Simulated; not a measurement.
The starting structures come from a database of crystals and need not be the phases stable at ambient conditions.

 Where the default PAW files enter, the runs use the earlier of the program's two default sets.

Tunnelling through a barrier is set by its complex band structure: the current falls as exp(−2κd) with the smallest κ.

```yaml
crystal:
  lattice:
    - [5.71210, 0.00000, 0.00000]
    - [0.00000, 5.81690, -0.12807]
    - [0.00000, -1.12560, 3.56965]
  atoms:
    - { symbol: Sn, position: [0.25000, 0.70758, 0.85379] }
    - { symbol: Sn, position: [0.75000, 0.29242, 0.14621] }
    - { symbol: S, position: [0.25000, 0.37907, 0.18953] }
    - { symbol: S, position: [0.75000, 0.62093, 0.81047] }
```

Space group of this cell: Cmcm. The cell was relaxed by PBE-D3(BJ); by PBEsol its mean pressure is -0.9 GPa.

Transport runs along the normal of the first two printed cell vectors.

The gap is the functional's own. No spin-orbit coupling. Mid-gap values are interpolated on the energy grid, and the smallest κ is sought on a 6×6 mesh of in-plane wavevectors, so a finer mesh may find a smaller one. The gap is read on a 6×8×8 mesh, and its middle is taken from there.

Problem. Give the band gap and the smallest decay constant κ at mid-gap that PBEsol yields.

Solution. Gap 0.40 eV on the 6×8×8 mesh (an upper bound: the transport run already finds open channels 0.375 eV above the mesh's valence top); κ = 0.111 1/Å, at (0.000, 0.167) of the in-plane reciprocal vectors. At the zone centre, at the nearest computed energy, the slowest state has κ = 0.21 1/Å.
